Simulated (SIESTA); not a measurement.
# Short convergence ladders for MgAl2Ge2 (P3m1, 5 atoms in the cell)

```
Mg(AlGe)2
1.0
    4.10584     0.00000     0.00000
   -2.05292     3.55576     0.00000
    0.00000     0.00000     6.77438
Mg Al Ge
1 2 2
Direct
  0.00000   0.00000   0.00738
  0.66667   0.33333   0.36759
  0.33333   0.66667   0.63241
  0.66667   0.33333   0.75695
  0.33333   0.66667   0.24305
```

Base method: GGA PBEsol, numerical atomic orbitals DZP, PseudoDojo PBEsol standard norm-conserving potentials (rewritten from UPF to PSML) (SIESTA).

Base settings: XC.functional = GGA; XC.authors = PBEsol; potentials = PseudoDojo PBEsol standard; PAO.BasisSize = DZP; PAO.EnergyShift = 0.005 Ry; MeshCutoff = 350 Ry; kgrid.MonkhorstPack = 4 4 3; OccupationFunction = FD; ElectronicTemperature = 100 meV; MaxSCFIterations = 150.

Core times come from one kind of shared machine, to one figure; runs under 30 s give none. Here they are mostly noise from the machine's load (coarser meshes often seem slower than finer ones), so they do not show what a mesh costs.

**The k-point mesh**

The second cell is the first with its lattice scaled by 0.98.

Only quantities that move along the ladder and can be compared are tabulated.

| kgrid.MonkhorstPack | free energy less the last step's (meV/atom) | energy of the compressed cell less the first (meV/atom) | pressure (GPa) | largest difference of a force vector from the last step's (eV/Å) | core time / last (rough) |
|---|---|---|---|---|---|
| 2 2 1 | 331.67 | 26.72 | 1.83 | 0.603 | 2 |
| 3 3 2 | 127.11 | 16.37 | 0.39 | 0.197 | 2 |
| 4 4 3 | 50.48 | 17.45 | 0.57 | 0.117 | 2 |
| 5 5 3 | 14.01 | 19.05 | 0.80 | 0.015 | 2 |
| 6 6 3 | 0.00 | 18.09 | 0.66 | 0.000 | 1 |

Coarsest kgrid.MonkhorstPack that holds the energy of the compressed cell less the first within 2 meV/atom of the last step, with all finer ones: 3 3 2; the step before is off by 8.6 meV/atom.

Coarsest kgrid.MonkhorstPack that holds the forces within 0.02 eV/Å: not settled: the last two steps still differ by 0.015 eV/Å, over half the tolerance, so the ladder does not show it.

Coarsest kgrid.MonkhorstPack that holds the free energy within 5 meV/atom: not settled: the last two steps still differ by 14 meV/atom, over half the tolerance, so the ladder does not show it.

**The k-point mesh at a smearing width of 0.02 eV**

In this ladder: ElectronicTemperature = 20 meV.

Only quantities that move along the ladder and can be compared are tabulated.

| kgrid.MonkhorstPack | free energy less the last step's (meV/atom) | pressure (GPa) | largest difference of a force vector from the last step's (eV/Å) | core time / last (rough) |
|---|---|---|---|---|
| 3 3 2 | 137.66 | 0.32 | 0.284 | 0.8 |
| 5 5 3 | 24.51 | 0.86 | 0.019 | 0.5 |
| 7 7 4 | 2.51 | 0.34 | 0.006 | 0.7 |
| 10 10 6 | 0.00 | 0.49 | 0.000 | 1 |

Coarsest kgrid.MonkhorstPack that holds the pressure within 0.2 GPa: not settled: the last two steps still differ by 0.15 GPa, over half the tolerance, so the ladder does not show it.

Coarsest kgrid.MonkhorstPack that holds the forces within 0.02 eV/Å of the last step, with all finer ones: 5 5 3; the step before is off by 0.28 eV/Å.

Coarsest kgrid.MonkhorstPack that holds the free energy within 5 meV/atom: not settled: the last two steps still differ by 2.5 meV/atom, over half the tolerance, so the ladder does not show it.

**The k-point mesh at a smearing width of 0.3 eV**

In this ladder: ElectronicTemperature = 300 meV.

Only quantities that move along the ladder and can be compared are tabulated.

| kgrid.MonkhorstPack | free energy less the last step's (meV/atom) | pressure (GPa) | largest difference of a force vector from the last step's (eV/Å) | core time / last (rough) |
|---|---|---|---|---|
| 3 3 2 | 113.56 | 1.18 | 0.189 | 0.8 |
| 5 5 3 | 12.41 | 1.05 | 0.044 | 0.4 |
| 7 7 4 | -0.06 | 0.90 | 0.007 | 0.8 |
| 10 10 6 | 0.00 | 0.91 | 0.000 | 1 |

Coarsest kgrid.MonkhorstPack that holds the pressure within 0.2 GPa of the last step, with all finer ones: 5 5 3; the step before is off by 0.26 GPa.

Coarsest kgrid.MonkhorstPack that holds the free energy within 0.5 meV/atom of the last step, with all finer ones: 7 7 4; the step before is off by 12 meV/atom.

Coarsest kgrid.MonkhorstPack that holds the forces within 0.02 eV/Å of the last step, with all finer ones: 7 7 4; the step before is off by 0.044 eV/Å.

On the base run: the starting cell comes from a database of computed structures (which also holds hypothetical and non-ambient phases and stackings), without a prior relaxation at this level. Its lattice was rescaled by up to half a per cent. One atom was moved a little off its site on purpose. Values carry the incompleteness of an atom-centred basis. Without a gap this mesh is coarse (it stands for a supercell whose shortest vector is 16 Å).
